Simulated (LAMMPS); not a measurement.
Pressure dependence of Cu (fcc) at 810 K, from the crystal.

Model: classical MD, pair style bop, file AlCu.bop.table, run in LAMMPS.

| P (GPa) | state | volume | coordination number |
|---|---|---|---|
| 0 | crystal; no diffusion seen in 15 ps | 11.9682 ± 0.0007 Å³/atom | 12.0 (counted to 3.10 Å) |
| 2 | crystal; no diffusion seen in 15 ps | 11.7965 ± 0.0008 Å³/atom | 12.0 (counted to 3.10 Å) |
| 5 | crystal; no diffusion seen in 15 ps | 11.558 ± 0.001 Å³/atom | 12.0 (counted to 3.06 Å) |

Caution (rows 2; 5): a run this short can hold a crystal over, or a liquid under, the potential's own melting point, which these runs don't give.

Estimate the isothermal bulk modulus at zero pressure. A parabola P(ln V) through the three points gives −dP/d ln V = 140 GPa at zero pressure.

States go by the mean squared displacement: a species diffuses where it passes 1.5 Å², still rises and gives D over 1e-6 cm²/s; a crystal has left its structure where atoms lie 0.35 Å off their sites on average or a cubic box changes its shape by 3 %, or the axial ratios of another lie 8 % off the starting cell's, which the potential's own relaxation can also do.

The ± values are statistical; the model's systematic error is not in them.
